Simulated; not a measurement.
# One base run on YTc2 (I4/mmm, 3 atoms in the cell) and variants with one or two settings moved

```
YTc2
1.0
   -1.90821     1.90821     4.67042
    1.90821    -1.90821     4.67042
    1.90821     1.90821    -4.67042
Y Tc
1 2
Cartesian
  0.00000   0.00000   0.00000
  0.00000   0.00000   3.13199
  0.00000   0.00000   6.20886
```

Base run A: the program with PBE, self-consistent single point.

Its settings: basis.ecutwfc = 500 eV; kpoints.mp_grid.grid = 10 10 10; hamiltonian.xc = pbe; hamiltonian.pseudopotentials = {kind: paw} (the program's default PAW files); scf.occupations.method = methfessel_paxton; scf.occupations.width = 0.136 eV.

The starting cell was generated: these elements placed on a structure prototype, without a prior relaxation; it need not be a known phase or ordering of this composition. Its lattice was rescaled by a random factor within 2.5 % of one. Spin polarisation is off. In the base run, with a pressure of about -20 GPa the cell is away from its equilibrium volume at this level. The program's pressure includes its estimate of the finite-basis (Pulay) stress.

ΔF is the free energy per atom less that of run A. 

```json
[
 {"run": "A", "change": "base", "ΔF (meV/atom)": "0.00", "pressure (GPa)": "-19.68", "largest force (eV/Å)": "0.860", "k-points": "102", "valence electrons": "41"},
 {"run": "B", "change": "scf.occupations.width: 0.136 eV → 0.002 eV", "ΔF (meV/atom)": "0.27", "pressure (GPa)": "-19.67", "largest force (eV/Å)": "0.823", "k-points": "102", "valence electrons": "41"},
 {"run": "C", "change": "kpoints.mp_grid.grid: 10 10 10 → 5 5 5", "ΔF (meV/atom)": "0.40", "pressure (GPa)": "-19.75", "largest force (eV/Å)": "1.018", "k-points": "18", "valence electrons": "41"},
 {"run": "D", "change": "scf.occupations.width: 0.136 eV → 0.2 eV", "ΔF (meV/atom)": "0.05", "pressure (GPa)": "-19.70", "largest force (eV/Å)": "0.879", "k-points": "102", "valence electrons": "41"},
 {"run": "E", "change": "3 x 1 x 1 supercell, mesh divided and rounded up; kpoints.mp_grid.grid: 10 10 10 → 4 10 10", "ΔF (meV/atom)": "-0.13", "pressure (GPa)": "-19.69", "largest force (eV/Å)": "0.871", "k-points": "204", "valence electrons": "123"},
 {"run": "F", "change": "scf.algorithm: default → direct_min", "ΔF (meV/atom)": "0.00", "pressure (GPa)": "-19.68", "largest force (eV/Å)": "0.860", "k-points": "102", "valence electrons": "41"},
 {"run": "G", "change": "scf.mixing.algorithm: default (the program chose MSR1) → anderson", "ΔF (meV/atom)": "0.00", "pressure (GPa)": "-19.68", "largest force (eV/Å)": "0.860", "k-points": "102", "valence electrons": "41"}
]
```

Run D against A: The free energy is nearly the same (within 1 meV/atom), the pressure hardly changes (-19.68 to -19.70 GPa) and the largest force goes from 0.860 to 0.879 eV/Å.

Run C against A: The free energy is nearly the same (within 1 meV/atom), the pressure hardly changes (-19.68 to -19.75 GPa) and the largest force goes from 0.860 to 1.018 eV/Å.

Run E against A: The free energy is nearly the same (within 1 meV/atom), the pressure hardly changes (-19.68 to -19.69 GPa) and the largest force goes from 0.860 to 0.871 eV/Å.

Keys are those of the program.
